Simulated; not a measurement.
Starting geometry of a relaxation of a model of amorphous Ta$_{27}$N$_{45}$, as a machine-learned potential (CHGNet) left it. It is a model cell: composition and starting density were chosen by hand, and all elements were melted together.

```xyz
72
Lattice="10.1080 0.0000 0.0000 0.0000 10.1080 0.0000 0.0000 0.0000 10.1080" Properties=species:S:1:pos:R:3 pbc="T T T"
Ta     4.9709     5.5426     7.5539
Ta     4.2788     4.7660     2.3893
Ta     9.2174     8.8508     6.0099
Ta     2.2066     9.4578     5.8705
Ta     0.1147     1.0678     8.5206
Ta     2.0743     6.5595     8.3562
Ta     5.6254     7.1744     9.9731
Ta     4.0314     1.7167     4.9753
Ta     1.6048     6.3922     1.8582
Ta     8.5997     1.6723     1.5120
Ta     6.8700     2.7852     8.8090
Ta     0.8318     3.6070     2.4461
Ta     8.3016     6.0907     7.3824
Ta     5.4262     0.1724     0.6922
Ta    10.0473     4.4805     9.3204
Ta     1.5924     3.7749     6.6593
Ta     9.7214     5.2047     4.8538
Ta     6.7730     0.6529     3.9181
Ta     6.0127     4.2973     4.7968
Ta     8.2528     2.3936     5.8622
Ta     7.2385     4.9104     1.1779
Ta     3.0241     6.4660     5.3002
Ta     8.4722     8.4161     9.8074
Ta     0.3347     1.0662     4.1809
Ta     1.6819     0.1265     1.0137
Ta     3.6257     1.2926     8.1609
Ta     3.7559     8.8235     2.7385
N      4.8625     0.1662     3.8837
N      0.2872     5.3827     7.5148
N      1.0039     6.0707     0.0083
N      6.3397     2.2607     5.0767
N      7.2427     2.9140     0.7030
N      8.1502     4.5906     8.9412
N      0.4317     0.0448     6.9265
N      7.7271     6.8288     0.6019
N      6.7400     9.1305     9.4456
N      3.5480     0.4023     1.4591
N      3.9139     6.7102     9.0489
N      7.8609    10.0792     5.4129
N      8.9593     7.9324     8.0051
N      9.6750     3.5221     1.0234
N      8.9690     6.8707     5.5365
N      3.8683     0.1341     6.6671
N      1.8945     8.3947     1.7275
N      2.4423     4.3055     1.6983
N      9.4927     0.1939     0.1322
N      0.7833     2.9318     8.3867
N      8.3118     1.8616     7.7606
N      5.4906     9.1133     9.0792
N      5.3948     5.2465     0.7288
N      5.1475     8.3114     1.4541
N      0.1094     5.4983     2.9137
N      7.0086     0.4643     1.8690
N      0.7500     1.4508     2.2209
N      3.1795     2.6040     6.7503
N      0.3375     9.2850     4.5373
N      6.5676     4.8178     3.0504
N      2.0343     0.6195     9.2110
N      2.0404     7.6809     6.7601
N      4.9310     5.8316     5.5541
N      0.0547     2.9373     5.4167
N      5.7247     3.8175     7.6858
N      2.2555     1.1848     4.5279
N      7.9314     4.3993     5.8064
N      5.2562     1.5609     9.2794
N      8.5674     1.8971     3.4912
N      3.4343     6.4102     2.9398
N      6.5297     6.6710     8.0377
N      4.2838     3.4669     3.9457
N      1.6036     5.1100     5.0088
N      3.0481     8.3005     4.5393
N      2.9263     5.2056     7.2207
```

The numbers are results of PBE, scalar-relativistic without spin-orbit coupling (plane waves to 420 eV, PAW), not measurements. Sampling: the zone centre alone; Fermi-Dirac width 0.02 eV; no spin polarisation. The cell may change its shape at fixed volume.

Cut-offs for bonds: Ta-Ta 3.12 Å, Ta-N 2.72 Å, N-N 1.70 Å. Two cations that share two anions don't count as bonded, nor two that share one unless they lie closer than Ta-Ta 3.04 Å.

### Question
What does the relaxation do?

### Answer
The energy of the 72-atom cell falls from -285501.62 to -285505.48 eV in 45 steps, and the largest force component goes from 1.97 to 0.028 eV/Å. The run converged. Stress components of up to 3.6 GPa stay. Mean coordination at one set of cut-offs (metal atoms count anions alone where O, N, F or Cl are present): Ta 5.30 to 5.41, N 3.22 to 3.29. A later run seeded with moments lost them.

### Question
How do the atoms move (Å, apart from the cell's own change and a common shift)?

### Answer

```json
[
 {"atom": "N53", "dx": "0.50", "dy": "-0.68", "dz": "0.02"},
 {"atom": "N28", "dx": "0.21", "dy": "0.32", "dz": "-0.68"},
 {"atom": "N32", "dx": "-0.03", "dy": "-0.78", "dz": "-0.02"},
 {"atom": "N39", "dx": "-0.36", "dy": "-0.68", "dz": "-0.02"},
 {"atom": "Ta23", "dx": "-0.39", "dy": "0.57", "dz": "0.27"},
 {"atom": "N64", "dx": "0.11", "dy": "-0.23", "dz": "-0.68"},
 {"atom": "Ta13", "dx": "0.03", "dy": "0.42", "dz": "0.57"},
 {"atom": "N29", "dx": "-0.52", "dy": "-0.32", "dz": "-0.10"},
 {"atom": "N61", "dx": "0.38", "dy": "0.00", "dz": "-0.47"},
 {"atom": "N33", "dx": "-0.19", "dy": "0.12", "dz": "0.50"},
 {"atom": "Ta21", "dx": "-0.22", "dy": "0.50", "dz": "-0.02"},
 {"atom": "N34", "dx": "-0.17", "dy": "0.28", "dz": "-0.39"},
 {"atom": "N49", "dx": "-0.33", "dy": "0.38", "dz": "0.01"},
 {"atom": "Ta17", "dx": "-0.03", "dy": "0.12", "dz": "0.45"},
 {"atom": "N66", "dx": "0.13", "dy": "-0.41", "dz": "0.16"},
 {"atom": "N63", "dx": "0.25", "dy": "-0.36", "dz": "-0.09"},
 {"atom": "N36", "dx": "-0.28", "dy": "0.31", "dz": "-0.16"},
 {"atom": "Ta8", "dx": "0.30", "dy": "-0.11", "dz": "-0.27"},
 {"atom": "Ta14", "dx": "0.21", "dy": "0.32", "dz": "0.18"},
 {"atom": "N35", "dx": "-0.19", "dy": "0.37", "dz": "0.05"},
 {"atom": "Ta7", "dx": "-0.17", "dy": "0.35", "dz": "-0.10"},
 {"atom": "N62", "dx": "0.23", "dy": "0.18", "dz": "-0.26"},
 {"atom": "N42", "dx": "-0.21", "dy": "0.00", "dz": "0.34"},
 {"atom": "N58", "dx": "-0.01", "dy": "-0.17", "dz": "-0.35"},
 {"atom": "N40", "dx": "0.01", "dy": "0.31", "dz": "0.23"},
 {"atom": "N38", "dx": "-0.18", "dy": "0.32", "dz": "0.10"},
 {"atom": "Ta24", "dx": "0.27", "dy": "-0.25", "dz": "0.02"},
 {"atom": "N71", "dx": "0.35", "dy": "0.08", "dz": "0.08"},
 {"atom": "Ta18", "dx": "0.22", "dy": "-0.28", "dz": "-0.02"},
 {"atom": "N72", "dx": "-0.02", "dy": "-0.11", "dz": "0.34"},
 {"atom": "N43", "dx": "0.24", "dy": "-0.01", "dz": "-0.21"},
 {"atom": "Ta10", "dx": "0.23", "dy": "-0.22", "dz": "0.03"},
 {"atom": "N70", "dx": "0.05", "dy": "0.16", "dz": "0.26"},
 {"atom": "N50", "dx": "-0.18", "dy": "0.24", "dz": "-0.06"},
 {"atom": "Ta20", "dx": "0.09", "dy": "-0.02", "dz": "-0.30"},
 {"atom": "N56", "dx": "-0.07", "dy": "-0.21", "dz": "-0.19"},
 {"atom": "Ta12", "dx": "-0.09", "dy": "-0.02", "dz": "0.27"},
 {"atom": "Ta26", "dx": "0.18", "dy": "-0.19", "dz": "-0.06"},
 {"atom": "Ta4", "dx": "0.26", "dy": "-0.02", "dz": "0.05"},
 {"atom": "Ta19", "dx": "-0.01", "dy": "-0.19", "dz": "0.17"},
 {"atom": "N37", "dx": "-0.05", "dy": "-0.03", "dz": "-0.25"},
 {"atom": "N65", "dx": "0.00", "dy": "0.25", "dz": "-0.04"},
 {"atom": "N30", "dx": "-0.16", "dy": "-0.18", "dz": "-0.01"},
 {"atom": "N41", "dx": "-0.07", "dy": "-0.12", "dz": "0.19"},
 {"atom": "N31", "dx": "0.02", "dy": "-0.23", "dz": "0.06"},
 {"atom": "N52", "dx": "0.12", "dy": "0.03", "dz": "0.20"},
 {"atom": "N45", "dx": "-0.03", "dy": "0.02", "dz": "0.23"},
 {"atom": "Ta5", "dx": "0.04", "dy": "0.08", "dz": "-0.21"},
 {"atom": "Ta27", "dx": "-0.16", "dy": "-0.01", "dz": "-0.17"},
 {"atom": "Ta2", "dx": "-0.05", "dy": "0.17", "dz": "0.14"},
 {"atom": "N57", "dx": "-0.20", "dy": "0.10", "dz": "0.00"},
 {"atom": "Ta16", "dx": "0.17", "dy": "-0.13", "dz": "0.00"},
 {"atom": "Ta15", "dx": "-0.11", "dy": "-0.10", "dz": "0.13"},
 {"atom": "N68", "dx": "-0.16", "dy": "0.08", "dz": "0.07"},
 {"atom": "N46", "dx": "0.12", "dy": "0.09", "dz": "-0.12"},
 {"atom": "N48", "dx": "-0.01", "dy": "0.17", "dz": "-0.08"},
 {"atom": "N67", "dx": "-0.11", "dy": "0.11", "dz": "0.07"},
 {"atom": "Ta25", "dx": "0.03", "dy": "-0.05", "dz": "-0.16"},
 {"atom": "N54", "dx": "0.13", "dy": "-0.04", "dz": "-0.09"},
 {"atom": "N44", "dx": "-0.08", "dy": "-0.04", "dz": "-0.13"},
 {"atom": "Ta6", "dx": "0.05", "dy": "-0.02", "dz": "0.14"},
 {"atom": "N51", "dx": "0.01", "dy": "0.10", "dz": "0.10"},
 {"atom": "N55", "dx": "0.03", "dy": "-0.12", "dz": "0.04"},
 {"atom": "N59", "dx": "-0.08", "dy": "-0.02", "dz": "0.05"},
 {"atom": "Ta3", "dx": "-0.08", "dy": "-0.05", "dz": "-0.03"},
 {"atom": "N60", "dx": "-0.05", "dy": "-0.08", "dz": "0.01"},
 {"atom": "Ta11", "dx": "0.07", "dy": "0.05", "dz": "0.05"},
 {"atom": "Ta22", "dx": "0.03", "dy": "0.06", "dz": "0.05"},
 {"atom": "Ta9", "dx": "-0.01", "dy": "-0.08", "dz": "0.03"},
 {"atom": "Ta1", "dx": "-0.03", "dy": "-0.06", "dz": "0.02"},
 {"atom": "N69", "dx": "0.02", "dy": "-0.05", "dz": "0.02"},
 {"atom": "N47", "dx": "0.02", "dy": "0.01", "dz": "0.05"}
]
```
